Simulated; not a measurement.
A calculation on MoS2 (R3m, No. 160; start mp-1434; the layered 3R polytype, a known phase beside the commoner 2H) returned lattice constant a 3.157 Å, lattice parameter c 18.114 Å, equilibrium volume per atom 17.37 Å³/atom.

Task: Which level of theory produced these numbers?
A. LDA
B. PBEsol
C. PBE-D4
D. PBE

Result: C, PBE-D4

The others give: PBE 3.185 Å, 22.163 Å, 21.63 Å³/atom; LDA 3.126 Å, 17.978 Å, 16.91 Å³/atom; PBEsol 3.143 Å, 18.853 Å, 17.92 Å³/atom.

Unless a cell is named, each level is at its own relaxed cell (LDA 16.91, PBE 21.63, PBE-D4 17.37, PBEsol 17.92 Å³/atom).

Caveats: the relaxation could not lower the start's symmetry, so the cell can be a saddle point above a distorted one (PBE, LDA, PBEsol, PBE-D4). The program's density-functional and Hartree–Fock values are scalar-relativistic unless marked +SOC, with PAW data made under PBE.

A start named mp-… is a Materials Project structure.
